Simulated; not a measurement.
## What 3 layers does to TiC

Take TiC in the rock salt structure (space group Fm-3m, No. 225; a = 4.333 Å) as the base. Axes: x, y, z lie along the cube axes.

It is then changed as follows: a free-standing slab of 3 layers (6 atoms, 2 a layer) is cut normal to the z axis, with 15 Å of vacuum and the in-plane cell held at bulk.

All numbers come from PBE (plane waves to 420 eV, PAW, no spin-orbit coupling). Γ-centred 15×15×1 mesh, Fermi–Dirac width 0.05 eV, for the changed cell.

```tsv
quantity	base	changed	shift
layer's space group (with vacuum)	–	P4/mmm (No. 123)	–
shortest interatomic distance	2.167 Å	2.088 Å	-0.079 Å
band gap	zero	zero	–
excess energy per area of both faces (slab less bulk energy over the cell's area: twice a surface energy) (uncertain by up to 0.1 J/m²)	–	3.4 J/m²	–
thickness between the outermost nuclei	–	4.38 Å	–
change of the spacing d12 from its bulk value of 2.167 Å	–	-1.3 %	–
```

Slab and bulk use different k-meshes, which limits the precision of the excess energy. Whether these cells are dynamically stable was not tested. All final runs are without spin polarisation.

The program is an electronic-structure code.
